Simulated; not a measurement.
How far PBE and r2SCAN part for VBiO4, isotropic strain +1.48 %

Consider VBiO4 (space group I4_1/a, No. 88; a = 5.1663 Å, c = 11.7794 Å).

(Cell as relaxed with PBE.)

Levels (PAW): PBE (420 eV, spin-orbit coupling left out); r2SCAN (500 eV, scalar-relativistic without spin-orbit coupling).

Each level relaxes its own structure.

| base | PBE | r2SCAN |
|---|---|---|
| volume per atom | 13.10 Å³ | 12.70 Å³ |
| lattice parameter a | 9.763 bohr | 9.678 bohr |
| band gap | 2.25 eV | 2.46 eV |

Perturbation: an isotropic linear strain of +1.48 %; the atoms relax in the strained cell.

| quantity | PBE | r2SCAN |
|---|---|---|
| gap character | indirect, k = (0.143, -0.143, -0.286) in the run's primitive reciprocal basis → N | (withheld) |
| band gap | 2.33 eV | (withheld) |
| energy relative to the base (free energy F) | +9.5 meV/atom | (withheld) |

Q: What does r2SCAN give?

A: 
- gap character, r2SCAN: indirect, Γ–X (71 % along) → N
- band gap, r2SCAN: 2.59 eV
- energy relative to the base (free energy F), r2SCAN: +10 meV/atom

They disagree on the gap character; PBE's band gap lies 0.26 eV below r2SCAN's; PBE's energy relative to the base lies 1.0 meV/atom below r2SCAN's. Neither level is exact; r2SCAN is the comparison here, not a measurement.

Spin-orbit coupling, missing from the scalar runs, can matter with Bi. Stability against distortions was not tested. Seeded moments were not kept for the base. All final runs are without spin polarisation.
